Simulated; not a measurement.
# Na2Te, response to strain

Base system: Na2Te in the anti-fluorite structure (space group Fm-3m, No. 225; a = 7.246 Å). Axes: x, y, z lie along the cube axes.

Strains are applied to the cell and any free atomic positions relax; under biaxial strain the out-of-plane vector relaxes too.

The values are results of plane-wave PAW DFT at the PBEsol level (unnamed code 420 eV), no spin-orbit coupling, not measurements.

Notes on the quantities. energy relative to the base: free energy F.

```json
[
 {"biaxial strain, plane normal [111], relaxed out of plane (%)": "0", "energy relative to the base (meV/atom)": "0.0"},
 {"biaxial strain, plane normal [111], relaxed out of plane (%)": "0.42", "energy relative to the base (meV/atom)": "0.1"},
 {"biaxial strain, plane normal [111], relaxed out of plane (%)": "0.83", "energy relative to the base (meV/atom)": "0.5"},
 {"biaxial strain, plane normal [111], relaxed out of plane (%)": "1.25", "energy relative to the base (meV/atom)": "?"},
 {"biaxial strain, plane normal [111], relaxed out of plane (%)": "1.67", "energy relative to the base (meV/atom)": "2.1"},
 {"biaxial strain, plane normal [111], relaxed out of plane (%)": "2.08", "energy relative to the base (meV/atom)": "3.2"},
 {"biaxial strain, plane normal [111], relaxed out of plane (%)": "2.5", "energy relative to the base (meV/atom)": "4.7"}
]
```

Question: Fit ΔE = Aε² + Bε³ (ε in %) to the rows shown and predict the withheld row.

Answer: Least squares on the printed values gives A = 0.725 and B = 0.010 meV/atom (largest residual 0.0 meV/atom); this predicts 1.2 meV/atom, and the run gives 1.2 meV/atom, in agreement.

No phonon test of stability was made.
